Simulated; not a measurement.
We consider DyRh₂ (Fd-3m, No. 227), described by LDA (PAW).

Run with plane-wave cutoff 500 eV, 14×14×14 k mesh, Fermi–Dirac smearing 0.1 eV, spin-polarised start, scalar-relativistic PAW data made under PBE.

Cell (relaxed at this level):

```cif
data_Dy8Rh16
_chemical_formula_sum 'Dy8 Rh16'
_space_group_name_H-M_alt 'Fd-3m :1'
_space_group_IT_number 227
_space_group_name_Hall 'F 4d 2 3 -1d'
_cell_length_a 7.35187
_cell_length_b 7.35187
_cell_length_c 7.35187
_cell_angle_alpha 90.000
_cell_angle_beta 90.000
_cell_angle_gamma 90.000
loop_
_atom_site_label
_atom_site_type_symbol
_atom_site_symmetry_multiplicity
_atom_site_Wyckoff_symbol
_atom_site_fract_x
_atom_site_fract_y
_atom_site_fract_z
_atom_site_occupancy
Dy1 Dy 8 a 0.00000 0.00000 0.00000 1
Rh1 Rh 16 d 0.62500 0.62500 0.62500 1
```
(The calculation used a cell of 6 atoms; values per cell refer to that cell.)

Predict the magnetic moment (largest site, within a sphere).


- magnetic moment (largest site, within a sphere): 4.77 μB

The run finds no gap.

Note: the magnetic order was assumed, not searched for or taken from measurement; the 4f shell is treated without U or exact exchange, so its levels and filling can be wrong.

Moments are spin moments.

Spin–orbit coupling is not included.

Computed values are for the static lattice.
